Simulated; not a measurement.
System: ZrS₃ (P2₁/m, No. 11, 8 atoms in the cell; start mp-9921). Method: LDA (plane waves, PAW).

Settings: plane-wave cutoff 520 eV, 8×10×4 k mesh (along the axes of the cell as run), Fermi–Dirac smearing 0.01 eV, scalar-relativistic PAW data made under PBE.

Cell (relaxed at this level):

```cif
data_S6Zr2
_chemical_formula_sum 'Zr2 S6'
_space_group_name_H-M_alt 'P21/m'
_space_group_IT_number 11
_space_group_name_Hall '-P 2yb'
_cell_length_a 5.01685
_cell_length_b 3.57606
_cell_length_c 8.81326
_cell_angle_alpha 90.000
_cell_angle_beta 97.098
_cell_angle_gamma 90.000
loop_
_atom_site_label
_atom_site_type_symbol
_atom_site_symmetry_multiplicity
_atom_site_Wyckoff_symbol
_atom_site_fract_x
_atom_site_fract_y
_atom_site_fract_z
_atom_site_occupancy
Zr1 Zr 2 e 0.71595 0.25000 0.34307 1
S1 S 2 e 0.11862 0.25000 0.83504 1
S2 S 2 e 0.23762 0.25000 0.44406 1
S3 S 2 e 0.46841 0.75000 0.16834 1
```

Q: Predict the band gap and Γ–Γ gap.

A: 
* **band gap**: 0.85 eV (on the SCF k mesh)
* **Γ–Γ gap**: 1.00 eV

Note: the relaxation could not lower the start's symmetry, so the cell can be a saddle point above a distorted one.

Spin–orbit coupling is not included.

A start named mp-… is a Materials Project structure, which need not be a measured phase.
